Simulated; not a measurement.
Monolayer 1T SnS2 under -2 % biaxial strain

Calculation: PBE (plane waves to 420 eV, PAW).

Model: 3-atom slab, 12x12x1 mesh, Fermi-Dirac 0.025 eV, dipole correction, all atoms relaxed; symmetry of the start imposed; no spin, no spin-orbit, no U.

The gap of the slab on its k-mesh is 1.53 eV, the highest filled level below the top vacuum level is 6.68 eV and the energy released by relaxation is 0.007 eV. The cost is about 28 core-seconds (a rough figure).
